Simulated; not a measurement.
**Cohesive energy of fluorite PtAl2 at several levels of theory**

No measured value is used here.

```json
[
 {"level (code)": "LDA", "value (eV/atom)": "5.95", "cell (Å³/atom)": "16.71"},
 {"level (code)": "PBE", "value (eV/atom)": "5.02", "cell (Å³/atom)": "17.52"},
 {"level (code)": "PBEsol", "value (eV/atom)": "5.55", "cell (Å³/atom)": "17.08"},
 {"level (code)": "r²SCAN", "value (eV/atom)": "5.25", "cell (Å³/atom)": "17.15"},
 {"level (code)": "HSE06", "value (eV/atom)": "4.91", "cell (Å³/atom)": "17.15"},
 {"level (code)": "PBE0", "value (eV/atom)": "4.88", "cell (Å³/atom)": "17.16"}
]
```

Density-functional levels without +SOC have no spin–orbit coupling, which shifts binding energies of heavy elements. PBE, PBEsol, HSE06, PBE0: the free atom's electronic state is in doubt. Each level is taken at its own relaxed cell. Cutoffs and k meshes differ between the levels. The program's density-functional and Hartree–Fock values are scalar-relativistic unless marked +SOC, with PAW data made under PBE.

The program is a first-principles code.
